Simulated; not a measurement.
Step 4 of the relaxation of N interstitial in hcp Ru, charge 0: positions (Å) and forces (eV/Å). Computed with PBE, PAW (plane waves to 420 eV). 4×4×4 shifted k-points, no spin polarisation. The relaxation began from host sites. No random moves were made, so the site's symmetry is held. Other starts of this defect can end lower.

```
49
Lattice="8.1642 0.0000 0.0000 0.0000 9.4272 0.0000 0.0000 0.0000 8.5861" Properties=species:S:1:pos:R:3:forces:R:3 pbc="T T T"
Ru    -0.0356     1.5996     1.0554   -0.0091   -0.0794   -0.0331
Ru     0.0006     3.1524     3.2341   -0.2520   -0.0183   -0.1166
Ru     1.2572     0.7190     3.0700   -0.2777   -0.1039    0.4865
Ru     1.3150     3.9540     1.0498    0.0430   -0.0082    0.0250
Ru     0.0027     1.5616     5.3726   -0.1510   -0.0506    0.1011
Ru    -0.0112     3.1490     7.4832   -0.0208    0.0038    0.0936
Ru     1.2911     0.7383     7.5856    0.1137    0.0937   -0.0366
Ru     1.3754     3.9439     5.3819   -0.1073   -0.0164    0.0114
Ru    -0.0114     6.2872     1.0732    0.0198    0.0312   -0.0600
Ru     0.0076     7.8505     3.2199   -0.1152   -0.0278   -0.0677
Ru     1.3490     5.4983     3.2188    0.0351    0.1139   -0.0518
Ru     1.3547     8.5836     1.0547    0.0093    0.0571   -0.0438
Ru    -0.0021     6.2802     5.3559    0.0503    0.0562    0.0427
Ru    -0.0111     7.8447     7.5001    0.0489    0.0502    0.0012
Ru     1.3526     5.5181     7.5043    0.0160   -0.1218    0.0039
Ru     1.3493     8.6379     5.3762   -0.0169    0.0132    0.0510
Ru     2.7214     1.5739     1.0338    0.0000    0.0085   -0.4555
Ru     2.7214     3.2699     3.0688    0.0000    0.3500    0.4402
Ru     4.1856     0.7190     3.0700    0.2777   -0.1039    0.4865
Ru     4.1278     3.9540     1.0498   -0.0430   -0.0082    0.0250
Ru     2.7214     1.5654     5.7387    0.0000    0.0786   -0.4085
Ru     2.7214     3.2303     7.5841    0.0000   -0.1784   -0.0477
Ru     4.1517     0.7383     7.5856   -0.1137    0.0937   -0.0366
Ru     4.0674     3.9439     5.3819    0.1073   -0.0164    0.0114
Ru     2.7214     6.2832     1.0541    0.0000    0.0192    0.0168
Ru     2.7214     7.8460     3.2246    0.0000   -0.1239   -0.0849
Ru     4.0938     5.4983     3.2188   -0.0351    0.1139   -0.0518
Ru     4.0881     8.5836     1.0547   -0.0093    0.0571   -0.0438
Ru     2.7214     6.2798     5.3536    0.0000    0.0439   -0.0107
Ru     2.7214     7.8452     7.4893    0.0000   -0.0372    0.0719
Ru     4.0902     5.5181     7.5043   -0.0160   -0.1218    0.0039
Ru     4.0935     8.6379     5.3762    0.0169    0.0132    0.0510
Ru     5.4784     1.5996     1.0554    0.0091   -0.0794   -0.0331
Ru     5.4422     3.1524     3.2341    0.2520   -0.0183   -0.1166
Ru     6.8035     0.8067     3.2372    0.0000   -0.0553   -0.1552
Ru     6.8035     3.9200     1.0648    0.0000    0.0186   -0.0313
Ru     5.4401     1.5616     5.3726    0.1510   -0.0506    0.1011
Ru     5.4540     3.1490     7.4832    0.0208    0.0038    0.0936
Ru     6.8035     0.7890     7.4968    0.0000    0.0353    0.0220
Ru     6.8035     3.9380     5.3535    0.0000   -0.1169    0.0192
Ru     5.4542     6.2872     1.0732   -0.0198    0.0312   -0.0600
Ru     5.4353     7.8505     3.2199    0.1152   -0.0278   -0.0677
Ru     6.8035     5.4980     3.2124    0.0000   -0.1541    0.0057
Ru     6.8035     8.6456     1.0482    0.0000   -0.0095    0.1017
Ru     5.4449     6.2802     5.3559   -0.0503    0.0562    0.0427
Ru     5.4539     7.8447     7.5001   -0.0489    0.0502    0.0012
Ru     6.8035     5.4843     7.5066    0.0000    0.0396   -0.0354
Ru     6.8035     8.6360     5.3550    0.0000    0.1204   -0.0732
N      2.7214     1.5764     3.8923    0.0000   -0.0244   -0.1871
```

The cell's energy here lies 0.080 eV above the relaxed end, reached after 7 steps.
